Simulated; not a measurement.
Start of a relaxation of BP-ML on MoS2 (MoS2 trigonal-prismatic (1H); BP-ML is planar boron phosphide; with S of the lower layer towards B/P of the upper; BP-ML a predicted or substrate-bound sheet, here free; layers strained to one cell):

```yaml
crystal:
  lattice:
    - [3.15398, 0.00000, 0.00000]
    - [-1.57699, 2.73143, 0.00000]
    - [0.00000, 0.00000, 24.47000]
  atoms:
    - { symbol: S, position: [0.66667, 0.33333, 0.36780] }
    - { symbol: Mo, position: [0.33333, 0.66667, 0.43155] }
    - { symbol: S, position: [0.66667, 0.33333, 0.49530] }
    - { symbol: B, position: [0.00000, 0.00000, 0.63220] }
    - { symbol: P, position: [0.33333, 0.66667, 0.63220] }
```

Level of theory: PBE (plane waves to 420 eV, PAW). Spin–orbit coupling is left out; the runs are not spin-polarised. Its k-point mesh 12×12×1, Fermi–Dirac width 0.01 eV. A dipole correction is on.

Without a dispersion term the force test is met over a range of spacings. Held fixed: the whole cell; free forces relaxed under 0.012 eV/Å.

### Question
What does it relax into, and how much energy is released?

### Answer
The energy falls by 0.028 eV, and the end has space group P3m1, which the start had and the run cannot lower; the largest move of an atom within the cell is 0.485 Å (B4).

```yaml
crystal:
  lattice:
    - [3.15398, 0.00000, 0.00000]
    - [-1.57699, 2.73143, 0.00000]
    - [0.00000, 0.00000, 24.47000]
  atoms:
    - { symbol: S, position: [0.66667, 0.33333, 0.35409] }
    - { symbol: Mo, position: [0.33333, 0.66667, 0.41837] }
    - { symbol: S, position: [0.66667, 0.33333, 0.48267] }
    - { symbol: B, position: [0.00000, 0.00000, 0.65201] }
    - { symbol: P, position: [0.33333, 0.66667, 0.65191] }
```
